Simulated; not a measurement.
Reference: GaP (F-43m), r2SCAN with spin-orbit coupling, rigid bands (plane waves, PAW); axes and stresses refer to this cell.

```yaml
crystal:
  lattice:
    - [0.00000, 2.71923, 2.71923]
    - [2.71923, 0.00000, 2.71923]
    - [2.71923, 2.71923, 0.00000]
  atoms:
    - { symbol: Ga, position: [0.00000, 0.00000, 0.00000] }
    - { symbol: P, position: [0.25000, 0.25000, 0.25000] }
```

The band gap is 1.81 eV and the electron conductivity mass is 0.34 mₑ. The Seebeck coefficient, p-type 1e19 cm⁻³ comes out as 318 μV/K.

**Question.** Change: biaxial stress in (110) of 2.8 GPa (compression positive). What happens to band gap, electron conductivity mass, Seebeck coefficient, p-type 1e19 cm⁻³?

**Answer.** band gap shrinks to 1.53 eV; electron conductivity mass increases to 0.35 mₑ; Seebeck coefficient, p-type 1e19 cm⁻³ drops to 278 μV/K.

**Question.** Change: biaxial stress in (111) of -1.4 GPa (compression positive). What happens to band gap, electron conductivity mass, Seebeck coefficient, p-type 1e19 cm⁻³?

**Answer.** band gap moves little, to 1.78 eV; electron conductivity mass moves little, to 0.34 mₑ; Seebeck coefficient, p-type 1e19 cm⁻³ drops to 283 μV/K.

**Question.** Change: biaxial stress in (111) of 1.4 GPa (compression positive). What happens to band gap, electron conductivity mass, Seebeck coefficient, p-type 1e19 cm⁻³?

**Answer.** band gap drops to 1.75 eV; electron conductivity mass moves little, to 0.34 mₑ; Seebeck coefficient, p-type 1e19 cm⁻³ decreases to 296 μV/K.

**Question.** Change: hydrostatic pressure of -1.4 GPa (compression positive). What happens to band gap, electron conductivity mass, Seebeck coefficient, p-type 1e19 cm⁻³?

**Answer.** band gap moves little, to 1.84 eV; electron conductivity mass moves little, to 0.34 mₑ; Seebeck coefficient, p-type 1e19 cm⁻³ moves little, to 320 μV/K.

**Question.** Change: hydrostatic pressure of 2.8 GPa (compression positive). What happens to band gap, electron conductivity mass, Seebeck coefficient, p-type 1e19 cm⁻³?

**Answer.** band gap drops to 1.75 eV; electron conductivity mass moves little, to 0.34 mₑ; Seebeck coefficient, p-type 1e19 cm⁻³ moves little, to 315 μV/K.

Masses are for dilute carriers at 300 K, harmonic means over directions unless an axis is named. Seebeck coefficients are for the stated density at 300 K, with one relaxation time for all states and whether or not that doping can be reached. Stresses and pressures are the targets of the relaxation.  The structure type is held under load, also where the real crystal would transform.
